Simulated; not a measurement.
# How the cohesive energy of TlF (Pbcm, No. 57) moves with the method

No measured value is used here.

```
level (code)     value (eV/atom)  cell (Å³/atom)
---------------  ---------------  --------------
LDA                4.03           19.10
PBE                3.31           26.04
PBEsol             3.53           21.07
r²SCAN             3.37           21.89
HSE06              3.12           25.19
```

Density-functional levels without +SOC have no spin–orbit coupling, which shifts binding energies of heavy elements. PBE and HSE06 relaxed to much larger cells (25 to 26 Å³/atom) than the other three levels (19 to 22 Å³/atom), so their values belong to an expanded form of the structure, and the differences between levels include this change. Each level is taken at its own relaxed cell. Cutoffs and k meshes differ between the levels. The program's density-functional and Hartree–Fock values are scalar-relativistic unless marked +SOC, with PAW data made under PBE.

The program is a first-principles code.
